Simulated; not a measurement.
A calculation on WTe2 (P6₃/mmc, No. 194, 6 atoms in the cell; start mp-1019322; a measured phase of this formula has another space group) returned lattice constant a 3.560 Å, lattice parameter c 15.398 Å.

### Question
Which level of theory produced these numbers?
A. PBE-D3(BJ)
B. HSE06
C. PBE
D. PBEsol

### Answer
C, PBE

The others give: HSE06 3.521 Å, 15.200 Å; PBE-D3(BJ) 3.500 Å, 13.736 Å; PBEsol 3.497 Å, 14.062 Å.

Unless a cell is named, each level is at its own relaxed cell (HSE06 27.19, PBE 28.16, PBE-D3(BJ) 24.29, PBEsol 24.82 Å³/atom).

Caveats: a distance lies near a switch of the dispersion term, which can move the cell (PBE-D3(BJ)); the relaxation could not lower the start's symmetry, so the cell can be a saddle point above a distorted one (HSE06, PBE-D3(BJ), PBE). The program's density-functional and Hartree–Fock values are scalar-relativistic unless marked +SOC, with PAW data made under PBE.

A start named mp-… is a Materials Project structure, which need not be a measured phase.
